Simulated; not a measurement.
# Response to strain in Be2C

Base system: Be$_{2}$C (space group Fm-3m, No. 225).

```
CELL_PARAMETERS angstrom
      0.00000     2.15532     2.15532
      2.15532     0.00000     2.15532
      2.15532     2.15532     0.00000
ATOMIC_POSITIONS crystal
  Be 0.25000 0.25000 0.25000
  Be 0.75000 0.75000 0.75000
  C  0.00000 0.00000 0.00000
```

Cartesian axes are those of the cell as printed.

Strains are applied to the cell and any free atomic positions relax; under biaxial strain the out-of-plane vector relaxes too.

Method: plane-wave PAW DFT at the PBEsol level (unnamed code 420 eV), without spin-orbit coupling.

Notes on the quantities. pressure: mean of the normal stresses, compression positive; energy relative to the base: free energy F.

```tsv
change	band gap	pressure	energy relative to the base	ratio −ε⊥/ε∥
base	1.08 eV	0.01 GPa	0 meV/atom	–
biaxial strain −2.08 %, plane normal [111], relaxed out of plane	1.04 eV	8.15 GPa	+10 meV/atom	0.28
biaxial strain −1.67 %, plane normal [111], relaxed out of plane	1.05 eV	6.43 GPa	+6.5 meV/atom	0.28
biaxial strain −0.83 %, plane normal [111], relaxed out of plane	1.07 eV	3.08 GPa	+1.6 meV/atom	0.27
biaxial strain −0.42 %, plane normal [111], relaxed out of plane	1.07 eV	1.53 GPa	+0.4 meV/atom	–
biaxial strain +0.42 %, plane normal [111], relaxed out of plane	1.06 eV	-1.47 GPa	+0.4 meV/atom	–
biaxial strain +0.83 %, plane normal [111], relaxed out of plane	1.05 eV	-2.85 GPa	+1.5 meV/atom	0.26
biaxial strain +1.25 %, plane normal [111], relaxed out of plane	(withheld)	(withheld)	(withheld)	0.26
biaxial strain +1.67 %, plane normal [111], relaxed out of plane	1.02 eV	-5.52 GPa	+6.0 meV/atom	0.25
biaxial strain +2.08 %, plane normal [111], relaxed out of plane	1.00 eV	-6.75 GPa	+9.1 meV/atom	0.25
```

Task: Complete the table.

Result: 
- biaxial strain +1.25 %, plane normal [111], relaxed out of plane, band gap: 1.03 eV
- biaxial strain +1.25 %, plane normal [111], relaxed out of plane, pressure: -4.21 GPa
- biaxial strain +1.25 %, plane normal [111], relaxed out of plane, energy relative to the base: +3.4 meV/atom

No phonon test of stability was made.
